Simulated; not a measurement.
Abridged output:

```
Relaxation: its limit of steps is 50 (relax.max_steps)
Pseudopotential: Ga, paw, valence charge 13
Pseudopotential: Cu, paw, valence charge 19
Pseudopotential: Se, paw, valence charge 16
Crystal: 8 atoms, lattice volume = 183.871 Å³
Basis set: ecut = 420 eV, 3611 PW (Γ), exchange–correlation on 96×96×96 points (8 copies of the dense FFT grid, shifted against one another)
Bands: 77, of which v1, the nominal top of the filled ones, is band 64 counted from 1 (63 counted from 0)
Symmetry: 4 space group operations
k-points: 95 of 512 (time reversal used)
Functional: x = pbe(κ = 0.804, μ = 0.2195149727645171), c = pbe(β = 0.06672455060314922)
SCF iter   1: F=—  HF=-42696.518207 eV  |F-HF|=—  |Δ(HF+E_count)|=         —  Δρ=7.34e-4  dr2=1.13e-3  ethr=1.77e-3  ⟨swp⟩=6.0  Hψ=25677  notcnv=0  defer=14
SCF iter   2: F=—  HF=-42696.519132 eV  |F-HF|=—  |Δ(HF+E_count)|=   9.25e-4  Δρ=4.25e-4  dr2=2.77e-4  ethr=8.84e-7  ⟨swp⟩=3.0  Hψ=15126  notcnv=0  defer=82
SCF 1 converged in 9 iterations: F = -42696.519178 eV  dr2 = 5.49e-10
relax step   1: F+E_penalty+E_count = -42696.51917813 eV  Δ(F+E_penalty+E_count) = +0.000e0 eV  max|allowed force component| = 4.264e-2 eV/Å  Δτ_max = 0.0000 Å  (9 SCF iters, accepted)
Crystal: 8 atoms, lattice volume = 183.871 Å³
SCF iter   1: F=—  HF=-42696.519511 eV  |F-HF|=—  |Δ(HF+E_count)|=         —  Δρ=4.24e-4  dr2=2.45e-4  ethr=1.95e-7  ⟨swp⟩=2.0  Hψ=19707  notcnv=0  defer=528
SCF iter   2: F=—  HF=-42696.519458 eV  |F-HF|=—  |Δ(HF+E_count)|=   5.31e-5  Δρ=2.42e-4  dr2=7.00e-5  ethr=1.91e-7  ⟨swp⟩=2.0  Hψ=8666  notcnv=0  defer=528
SCF 2 converged in 9 iterations: F = -42696.519420 eV  dr2 = 1.33e-10
relax step   2: F+E_penalty+E_count = -42696.51942003 eV  Δ(F+E_penalty+E_count) = -2.419e-4 eV  max|allowed force component| = 9.540e-3 eV/Å  Δτ_max = 0.0058 Å  (9 SCF iters, accepted)
Crystal: 8 atoms, lattice volume = 183.871 Å³
SCF iter   1: F=—  HF=-42696.519451 eV  |F-HF|=—  |Δ(HF+E_count)|=         —  Δρ=8.20e-5  dr2=8.64e-6  ethr=4.90e-8  ⟨swp⟩=2.4  Hψ=11938  notcnv=0  defer=528
SCF iter   2: F=—  HF=-42696.519434 eV  |F-HF|=—  |Δ(HF+E_count)|=   1.68e-5  Δρ=6.16e-5  dr2=4.29e-6  ethr=6.75e-9  ⟨swp⟩=2.0  Hψ=10051  notcnv=0  defer=528
SCF 3 converged in 6 iterations: F = -42696.519433 eV  dr2 = 5.60e-10
relax step   3: F+E_penalty+E_count = -42696.51943316 eV  Δ(F+E_penalty+E_count) = -1.313e-5 eV  max|allowed force component| = 1.380e-3 eV/Å  Δτ_max = 0.0011 Å  (6 SCF iters, accepted)
[...]
Fermi energy:    8.148400 eV
--- Forces (eV/Å), atoms counted from 1 ---
  atom   1  Ga    -0.00000000    -0.00000000     0.00000535
  atom   2  Ga    -0.00000000     0.00000000    -0.00000535
  atom   3  Cu    -0.00000000     0.00000000     0.00108631
  atom   4  Cu    -0.00000000    -0.00000000    -0.00108631
  atom   5  Se     0.00006102    -0.00000000     0.00000000
  atom   6  Se     0.00000000     0.00138021     0.00000000
  atom   7  Se    -0.00006102     0.00000000     0.00000000
  atom   8  Se    -0.00000000    -0.00138021     0.00000000
--- Stress (GPa, compression-positive) ---
       -1.238445       0.000000       0.000000
        0.000000      -0.682145       0.000000
        0.000000       0.000000      -0.683312
  P = ⅓ Tr σ = -0.8680 GPa (-8.680 kbar)
--- Relaxed structure (3 steps of the walk, 3 accepted, 0 SCFs on fresh bases) ---
  atoms:
    - { symbol: Ga, position: [0.4997758491847612, 0.4997758491847612, 2.2454414055407853e-21] }
    - { symbol: Ga, position: [0.2502241508152388, 0.7502241508152389, 0.49999999999999994] }
    - { symbol: Cu, position: [0.0002481609566325079, 0.0002481609566325079, 2.2454414055403986e-21] }
    - { symbol: Cu, position: [0.7497518390433676, 0.24975183904336756, 0.5000000000000001] }
    - { symbol: Se, position: [0.8750000000000002, 0.8801362525698297, 0.5051362525698296] }
    - { symbol: Se, position: [0.11862628366194258, 0.625, 0.9936262836619427] }
    - { symbol: Se, position: [0.3750000000000001, 0.36986374743017053, 0.49486374743017053] }
    - { symbol: Se, position: [0.6313737163380575, 0.12500000000000008, 0.006373716338057472] }
```

Q: What was computed, and what are the main results?

A: GaCuSe2, 8 atoms in the cell, with plane-wave PAW DFT at the PBE level (420 eV), spin-orbit coupling left out. The last SCF converged to F = -42696.519433 eV, or -5337.0649 eV per atom, at a pressure of -0.87 GPa. The total energy compares only with runs of the same code, potentials and settings.

The cells carry an imposed strain or load. Stability against distortions was not tested. The final runs are not spin-polarised. The cell was made from GaCuSe2 in the chalcopyrite structure (space group I-42d, No. 122) by this change: uniaxial strain ε_xx = +1.50 %.

Keys are those of the program.
